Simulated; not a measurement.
For PbS (model structure, started from a trigonal CdTe type and relaxed to rock salt, Fm-3m, No. 225; run in a hexagonal cell of 6 atoms, with a given for the conventional cubic cell), PBE-D3(BJ) (plane waves, PAW) gives:

```
Quantity                   Value
------------------  ------------
lattice constant a       5.934 Å
cohesive energy     3.89 eV/atom
band gap                 0.36 eV
```

The PBE-D3(BJ) run warned that an interatomic distance lies near a switch of the dispersion term, which can move the relaxed cell.

Question: What does r²SCAN (PAW) give for the same quantities?

Answer: 
- lattice constant a: 5.975 Å (goes up by 0.7 %)
- cohesive energy: 3.55 eV/atom (decreases by 0.34 eV/atom)
- band gap: 0.69 eV (grows by 0.33 eV)

Changes are worked out from the printed values.

Unless a cell is named, each level is at its own relaxed cell (PBE-D3(BJ) 26.12, r²SCAN 26.66 Å³/atom).

Levels without +SOC leave out spin–orbit coupling, which shifts energies and cells of such heavy elements.

Spin–orbit coupling is included only where a level's name says +SOC; with heavier elements it mostly lowers gaps and can invert bands. Density-functional gaps are differences of (generalised) Kohn–Sham levels.

The program's density-functional and Hartree–Fock values are scalar-relativistic unless marked +SOC, with PAW data made under PBE.

A model structure was made by putting elements into a prototype or built by hand; here it ended with the formula and space group of a phase in our tables.
